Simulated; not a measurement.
Nb on the Si site in silicon (start: the Si site; 64-site cell, 2×2×2 shifted sampling), impurity bounded by its compound with the host (Δμ(Si) = 0.00 eV, Δμ(Nb) = -1.10 eV, bounded by Nb5Si3 (I4/mcm); only phases computed here count; NbSi2, the silicide that coexists with silicon, is not among them, so the true limit on Δμ(Nb) is lower). All values below come from PBE, PAW (plane waves to 420 eV). In charge state 0 (moment 1.0 μB) the formation energy is 4.30 eV. The crystal has 4.89 × 10^22 Si sites per cm³.

Problem. Estimate the concentration of the neutral defect at 1100 K for these chemical potentials in the dilute limit, leaving out vibrational entropy and degeneracy.

Solution. kT = 0.0948 eV; c = N exp(−E_f / kT) = 4.89 × 10^22 × exp(−45.4) ≈ 10 × 10^2 cm^-3. An error of 0.2 eV in E_f moves this by a factor of 8. In equilibrium with NbSi2, E_f would be higher and the concentration lower.
